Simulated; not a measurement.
The starting structures come from a database of crystals and need not be the phases stable at ambient conditions.

**Evanescent states of MgGeP₂ (I-42d, chalcopyrite, not sure to be the ambient phase, 8 atoms a cell, 22.0 Å³ an atom) along the normal of (100)**

Level of theory: r2SCAN (plane waves, PAW).

The gap is the functional's own, uncorrected, and κ follows it; spin-orbit coupling is left out. Mid-gap values are interpolated between the computed energies.

Energies count from the valence-band top; κ is the least over a 6×4 mesh across the current.

```tsv
E (eV)	κ (1/Å)	where
0.05	0.079	Γ
0.15	0.121	Γ
0.25	0.133	Γ
0.35	0.143	Γ
0.45	[?]	Γ
0.55	[?]	Γ
0.65	[?]	Γ
0.75	[?]	Γ
0.85	[?]	Γ
0.95	[?]	Γ
1.05	[?]	Γ
1.15	[?]	Γ
1.25	[?]	Γ
1.35	0.168	Γ
1.45	0.153	Γ
1.55	0.124	Γ
1.65	0.086	Γ
```

**Question.** What belongs in the gaps?

**Answer.** 
- 0.45, κ (1/Å): 0.151
- 0.55, κ (1/Å): 0.157
- 0.65, κ (1/Å): 0.162
- 0.75, κ (1/Å): 0.166
- 0.85, κ (1/Å): 0.169
- 0.95, κ (1/Å): 0.171
- 1.05, κ (1/Å): 0.172
- 1.15, κ (1/Å): 0.172
- 1.25, κ (1/Å): 0.170
